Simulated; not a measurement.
The parent structure is LiTaO3 (space group R3c, No. 161).

```
LiTaO3
1.0
    2.59590     1.49875     4.64067
   -2.59590     1.49875     4.64067
    0.00000    -2.99749     4.64067
Li Ta O
2 2 6
Direct
  0.70567   0.70567   0.70567
  0.20567   0.20567   0.20567
  0.98777   0.98777   0.98777
  0.48777   0.48777   0.48777
  0.62568   0.86923   0.26136
  0.86923   0.26136   0.62568
  0.26136   0.62568   0.86923
  0.76136   0.36923   0.12568
  0.36923   0.12568   0.76136
  0.12568   0.76136   0.36923
```

Cartesian axes are those of the cell as printed.

Method: PBE/PAW, without spin-orbit coupling.

Before the change:

* **Shortest interatomic distance**: 1.922 Å

The change: strain tensor (xx, yy, zz, yz, xz, xy) = (+0.36, −1.48, −0.49, −0.20, −0.81, +0.39) %, atoms relaxed at fixed cell.

Question: How does this affect the stress?

Answer: The stress (xx, yy, zz, yz, xz, xy; compression positive) amounts to (0.42, 3.66, 2.33, 0.44, 1.33, -0.67) GPa.

Question: What does the calculation give for the energy relative to the base after the change?

Answer: The energy grows by 3.1 meV/atom.

Question: Estimate the effect on the shortest interatomic distance.

Answer: The shortest interatomic distance shrinks by 0.019 Å (1.922 Å → 1.903 Å).

Question: Predict the new largest internal atomic displacement.

Answer: The largest internal atomic displacement is 0.033 Å.

Stability against distortions was not tested.
